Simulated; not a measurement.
A thermal frame of WC (hexagonal), cell W36C36, started from the crystal [in the run: it stayed crystalline]. Computed with PBE (plane waves, PAW).

plane-wave cutoff: 420 eV
k-points: one point, (1/4, 1/4, 1/4)
spin: not polarised; no spin-orbit coupling

A check of the k-sampling: on the last frame of the same run a denser mesh moved the PBE forces by 0.049 eV/Å rms, the static pressure by 0.01 GPa and the free energy by -1 meV/atom.

```xyz
72
Lattice="8.8098 0.0000 0.0000 0.0000 10.1706 0.0000 0.0000 0.0000 8.5919" Properties=species:S:1:pos:R:3:forces:R:3 pbc="T T T"
C     0.0932    1.7917    1.3506  -2.064  -1.669   0.755
C     1.3791    4.2334    1.4593   0.326  -0.092  -1.212
W    -0.0151   -0.0454   -0.0643   0.436   0.522  -0.785
W     1.4396    2.5588   -0.0168   0.760  -1.629  -0.774
C    -0.0296    1.7988    4.2990   0.063  -2.082  -0.436
C     1.3703    4.1622    4.1901   1.006   0.600   1.452
W    -0.0406    0.0776    2.7954  -0.819  -1.784   0.132
W     1.4572    2.5186    2.8077  -0.901   1.202   0.363
C    -0.0289    1.4853    7.0739  -0.215   1.814   0.274
C     1.4807    4.1740    7.1447  -1.317  -0.018  -0.505
W    -0.0749   -0.0868    5.5260   0.057   0.493   4.006
W     1.4014    2.4555    5.7572   0.641   0.766  -2.116
C     0.0460    6.8199    1.3332  -0.765  -0.807   0.210
C     1.4352    9.5056    1.5474  -0.019  -2.324  -2.328
W    -0.0876    4.9897   -0.1016   0.948   1.142   1.516
W     1.4183    7.6704   -0.1520   0.116  -1.823   3.216
C     0.0085    6.7561    4.2995  -0.630  -0.676  -0.922
C     1.2932    9.2544    4.2690   2.167   0.166  -0.685
W    -0.0333    5.0027    2.8382  -0.715   1.679  -1.298
W     1.4410    7.6113    2.8867  -0.353   0.653  -1.829
C    -0.0469    6.7077    7.1753   0.124  -0.260  -1.126
C     1.5107    9.2796    6.9649  -1.450  -0.657   1.712
W    -0.1326    4.9984    5.5855   3.684   0.532   3.957
W     1.4529    7.4822    5.7052   0.376   1.685  -0.647
C     2.9402    1.7200    1.5027   0.288  -0.400  -2.092
C     4.2956    4.2386    1.4195   1.003  -0.274   0.160
W     2.8262   -0.0866   -0.0085   1.443   1.496  -0.928
W     4.3832    2.5062   -0.0244  -1.295  -1.193   1.099
C     2.8003    1.6910    4.0705   1.958  -0.465   3.721
C     4.2770    4.2713    4.2460   1.521  -1.234   0.486
W     2.9419   -0.0035    2.8128  -0.691  -0.402   0.882
W     4.4488    2.4994    2.8475  -2.160   1.477  -0.512
C     2.7983    1.5801    7.0811   1.457   0.444   1.236
C     4.2444    4.0932    7.2741   1.534   1.724  -1.669
W     2.9267   -0.0778    5.6968  -1.542   1.062  -0.642
W     4.3321    2.5673    5.7549  -0.495  -2.480  -1.635
C     2.8113    6.7521    1.4489   0.523   0.501  -0.708
C     4.3575    9.3276    1.3589  -0.056  -0.637   0.397
W     2.8035    5.0567    0.0071   1.575  -0.179  -0.064
W     4.2944    7.5232    0.0062   1.920   1.243   0.607
C     2.9837    6.7777    4.2248  -1.115  -0.577   1.230
C     4.2880    9.3657    4.3504   1.804  -1.701  -1.647
W     2.8578    5.1108    2.8258   0.473  -1.443   0.611
W     4.3311    7.5674    2.8074   1.834   1.160   1.197
C     3.0193    6.7337    7.2147  -2.419  -1.017  -1.805
C     4.3386    9.1408    7.1158   0.213   1.518   0.445
W     2.9169    4.9756    5.7226  -1.100   1.507  -0.203
W     4.4072    7.5494    5.7639  -0.118  -0.621  -2.040
C     5.9206    1.6726    1.3040  -0.449  -0.227   1.300
C     7.2203    4.1650    1.3870   1.673   0.195   0.647
W     5.8034   -0.1062   -0.1052   0.065   1.292   1.501
W     7.3567    2.4743   -0.0360  -1.139  -0.007  -0.331
C     5.7111    1.6684    4.2803   1.945  -0.473   0.315
C     7.3396    4.1889    4.3396  -1.425  -0.634  -1.650
W     5.8136    0.0412    2.7338   0.877  -1.847   1.687
W     7.3862    2.5598    2.9138  -2.196  -1.125  -2.659
C     5.7157    1.5706    7.1536   1.470   0.603  -0.597
C     7.3417    4.0583    7.0499  -0.632   1.112   1.307
W     5.8676   -0.1129    5.6851  -2.026   1.078  -0.703
W     7.2886    2.4230    5.7193  -0.480   0.134  -0.234
C     5.8340    6.6927    1.4352   0.119   0.417   0.117
C     7.4163    9.3431    1.2392  -1.686  -0.539   2.267
W     5.8462    5.0209    0.0438  -1.441  -0.489  -1.149
W     7.2801    7.6038   -0.0883   0.840  -0.924   1.612
C     5.9531    6.7515    4.3390  -1.080  -0.609  -0.722
C     7.2031    9.2245    4.2165   1.147   0.515  -0.631
W     5.8791    5.0528    2.9289  -1.347   0.247  -2.017
W     7.4114    7.5606    2.7342  -2.101   0.931   2.079
C     5.7668    6.6713    7.2683   0.967  -0.145  -1.803
C     7.2246    9.2662    7.1393   1.514  -0.630  -0.819
W     5.8389    4.9106    5.7160  -0.790   2.822   0.972
W     7.3674    7.5094    5.7445  -1.835   1.364  -1.545
```

Problem. At which temperature was this frame sampled?
(A) 920 K
(B) 2660 K
(C) 1560 K
(D) 4520 K

Solution. A, 920 K. The rms force component is 1.32 eV/Å.
